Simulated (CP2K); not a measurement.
Worked example: self-consistent single point of a (110) slab of Na (cut from a parent of space group no. 229; 2 atoms in the cell) in CP2K

Method: PBE, GPW, DZVP-MOLOPT-SR-GTH basis, GTH-PBE potentials (GTH_POTENTIALS) in CP2K.

Input:

```
&GLOBAL
  PROJECT na
  RUN_TYPE ENERGY_FORCE
  PRINT_LEVEL LOW
&END GLOBAL
&FORCE_EVAL
  METHOD Quickstep
  STRESS_TENSOR ANALYTICAL
  &DFT
    BASIS_SET_FILE_NAME BASIS_MOLOPT
    POTENTIAL_FILE_NAME GTH_POTENTIALS
    &QS
      METHOD GPW
      EPS_DEFAULT 1E-11
    &END QS
    &MGRID
      CUTOFF 950
      REL_CUTOFF 40
      NGRIDS 5
    &END MGRID
    &SCF
      SCF_GUESS ATOMIC
      EPS_SCF 1E-7
      MAX_SCF 100
      ADDED_MOS 4
      &DIAGONALIZATION
        ALGORITHM STANDARD
      &END DIAGONALIZATION
      &MIXING
        METHOD BROYDEN_MIXING
        ALPHA 0.2
        NBUFFER 10
      &END MIXING
      &SMEAR ON
        METHOD FERMI_DIRAC
        ELECTRONIC_TEMPERATURE [K] 1160.45
      &END SMEAR
    &END SCF
    &KPOINTS
      SCHEME MONKHORST-PACK 7 7 1
    &END KPOINTS
    &XC
      &XC_FUNCTIONAL PBE
      &END XC_FUNCTIONAL
    &END XC
    &PRINT
      &MO
        EIGENVALUES T
        OCCUPATION_NUMBERS T
        NDIGITS 8
        FILENAME mo
        &EACH
          QS_SCF 0
        &END EACH
        ADD_LAST NUMERIC
      &END MO
      &MULLIKEN OFF
      &END MULLIKEN
    &END PRINT
  &END DFT
  &SUBSYS
    &CELL
      A 3.70771500 0.00000000 0.00000000
      B -4.94361900 3.49566700 0.00000000
      C 0.00000000 0.00000000 17.02728100
      PERIODIC XYZ
    &END CELL
    &COORD
      SCALED
      Na       1.00000000     0.50000000     0.41110500
      Na       0.00000000     0.00000000     0.58889500
    &END COORD
    &KIND Na
      BASIS_SET DZVP-MOLOPT-SR-GTH
      POTENTIAL GTH-PBE-q9
    &END KIND
  &END SUBSYS
  &PRINT
    &FORCES ON
    &END FORCES
    &STRESS_TENSOR ON
    &END STRESS_TENSOR
  &END PRINT
&END FORCE_EVAL
```

Output, abridged:

```
 GLOBAL| Method name                                                        CP2K
 GLOBAL| Project name                                                         na
 GLOBAL| Run type                                                   ENERGY_FORCE

 TOTAL NUMBERS AND MAXIMUM NUMBERS

  Total number of            - Atomic kinds:                                   1
                             - Atoms:                                          2
                             - Shell sets:                                     2
                             - Shells:                                        10
                             - Primitive Cartesian functions:                 14
                             - Cartesian basis functions:                     18
                             - Spherical basis functions:                     18

  Maximum angular momentum of- Orbital basis functions:                        1
                             - Local part of the GTH pseudopotential:          2
                             - Non-local part of the GTH pseudopotential:      1

 SCF PARAMETERS         Density guess:                                    ATOMIC
                        max_scf:                                             100
                        max_diis:                                              4
                        eps_scf:                                        1.00E-07
                        eps_diis:                                       1.00E-01
                        eps_eigval:                                     1.00E-05
                        level_shift [a.u.]:                             0.000000
                        added MOs                                         4    0
                        Mixing method:                            BROYDEN_MIXING
                                                charge density mixing in g-space
                        Smear method:                                FERMI_DIRAC
                        Electronic temperature [K]:                       1160.5
                        Electronic temperature [a.u.]:                  3.67E-03
                        Accuracy threshold:                             1.00E-10
                        No outer SCF

 Extrapolation method: initial_guess

 Number of electrons:                                                         18
 Number of occupied orbitals:                                                  9
 Number of molecular orbitals:                                                13

 Number of orbital functions:                                                 18
 Number of independent orbital functions:                                     18

 SCF WAVEFUNCTION OPTIMIZATION

  Step     Update method      Time    Convergence         Total energy    Change
     1 NoMix/Diag. 0.20E+00      -     0.64455005       -95.6333856448 -9.56E+01
     2 Broy./Diag. 0.20E+00      -     0.00614411       -95.2540655200  3.79E-01
     3 Broy./Diag. 0.20E+00      -     0.02147600       -95.5712017427 -3.17E-01
     4 Broy./Diag. 0.20E+00      -     0.00056080       -95.6451255121 -7.39E-02
     5 Broy./Diag. 0.20E+00      -     0.00194467       -95.6276057039  1.75E-02
     6 Broy./Diag. 0.20E+00      -     0.00006569       -95.6221102290  5.50E-03
     7 Broy./Diag. 0.20E+00      -     0.00019229       -95.6259440739 -3.83E-03
   [... 6 lines left out ...]
    14 Broy./Diag. 0.20E+00      -     0.00000089       -95.6268697405  2.74E-05
    15 Broy./Diag. 0.20E+00      -     0.00000281       -95.6268910868 -2.13E-05
    16 Broy./Diag. 0.20E+00      -     0.00000032       -95.6269094354 -1.83E-05
    17 Broy./Diag. 0.20E+00      -     0.00000023       -95.6269111594 -1.72E-06
    18 Broy./Diag. 0.20E+00      -     0.00000004       -95.6269109226  2.37E-07

  *** SCF run converged in    18 steps ***

  Electronic density on regular grids:        -17.9999999979        0.0000000021
  Core density on regular grids:               18.0000000000       -0.0000000000
  Total charge density on r-space grids:        0.0000000021
  Total charge density g-space grids:           0.0000000021

  Overlap energy of the core charge distribution:               0.00000000000000
  Self energy of the core charge distribution:               -253.88531259649037
  Core Hamiltonian energy:                                     68.32330756209817
  Hartree energy:                                             104.22370067181210
  Exchange-correlation energy:                                -14.28725086816597
  Electronic entropic energy:                                  -0.00135569180003
  Fermi energy:                                                -0.05178559725073

  Total energy:                                               -95.62691092256463
  Total energy (extrapolated to T->0):                        -95.62623307666462

 ENERGY| Total FORCE_EVAL ( QS ) energy [hartree]            -95.626910604209982

 FORCES| Atomic forces [hartree/bohr]
 FORCES|   Atom     x               y               z               |f|
 FORCES|      1 -1.98747897E-12  3.28000298E-12  5.23644151E-03   5.23644151E-03
 FORCES|      2  2.04048233E-12 -3.28093326E-12 -5.23644151E-03   5.23644151E-03
 FORCES| Sum     5.30033558E-14 -9.30275528E-16 -8.86235529E-14
 FORCES| Total atomic force                                       1.03268365E-13

 STRESS| Analytical stress tensor [bar]
 STRESS|                        x                   y                   z
 STRESS|      x       -1.21689233585E+03  -1.77672045270E+03   1.32315937640E-06
 STRESS|      y       -1.77672045270E+03  -2.84625720774E+03  -2.81487401902E-06
 STRESS|      z        1.32315937640E-06  -2.81487401902E-06  -9.08111899328E+02
 STRESS| 1/3 Trace                                            -1.65708714764E+03
```

The run converged in 18 iterations.

The starting cell has typed, rounded lattice constants, without a prior relaxation at this level. The slab is cut from that crystal, and its faces are unrelaxed. Its lattice was rescaled by up to half a per cent. Values carry the incompleteness of an atom-centred basis.

Cost on one core of a shared machine: roughly 2 min.
